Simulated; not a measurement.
```
CELL_PARAMETERS angstrom
      4.02922     0.00000     0.00000
      0.00000     5.69814     0.00000
      0.00000     0.00000    30.11405
ATOMIC_POSITIONS crystal
  Mg 0.00000 0.00845 0.00196
  S  0.50000 0.25589 0.00147
  Mg 0.50000 0.50827 0.06806
  S  0.00000 0.75725 0.06844
  Mg 0.00000 0.00864 0.13509
  S  0.50000 0.25836 0.13509
  Mg 0.50000 0.50827 0.20211
  S  0.00000 0.75725 0.20173
  Mg 0.00000 0.00845 0.26821
  S  0.50000 0.25589 0.26871
  Mg 0.50000 0.48262 0.33839
  Se 0.00000 0.75694 0.33945
  Mg 0.00000 0.98517 0.41336
  Se 0.50000 0.25824 0.41293
  Mg 0.50000 0.48450 0.48703
  Se 0.00000 0.75715 0.48720
  Mg 0.00000 0.98458 0.56118
  Se 0.50000 0.25700 0.56106
  Mg 0.50000 0.48422 0.63509
  Se 0.00000 0.75667 0.63509
  Mg 0.00000 0.98458 0.70899
  Se 0.50000 0.25700 0.70912
  Mg 0.50000 0.48450 0.78315
  Se 0.00000 0.75715 0.78298
  Mg 0.00000 0.98517 0.85681
  Se 0.50000 0.25824 0.85724
  Mg 0.50000 0.48262 0.93178
  Se 0.00000 0.75694 0.93072
```

Values marked by level come from PBE (plane waves to 420 eV, PAW); HSE06 (plane waves to 420 eV, PAW). Geometries and values that name no level are of the first. Scalar-relativistic, without spin–orbit coupling; PBE gaps are too small against experiment. Its k-point mesh 6×4×1, Fermi–Dirac width 0.01 eV. HSE06 ran on meshes of its own (5×4×5); its edges and gaps are taken over the mesh and over extra points off it, mostly where PBE has its edges.

### Question
This cell holds two materials in layers. Name them, and give its gap and band alignment.

### Answer
A (110) superlattice of 5 layers of MgS and 9 of MgSe (both in the zinc blende type), in-plane lattice that of MgS; the cell holds Mg14S5Se9 (MgS and MgSe held in this type, which need not be the stable form). Offsets are the edge of MgSe less that of MgS.
strain of bulk MgSe held on this lattice, in plane and along the normal: -4.95 %, then +5.06 %
PBE gap of the superlattice over the mesh and listed points off it: 2.42 eV
valence offset, MgSe less MgS (PBE): +0.85 eV
valence offset, MgSe less MgS (HSE06 edges on the PBE line-up): +0.94 eV
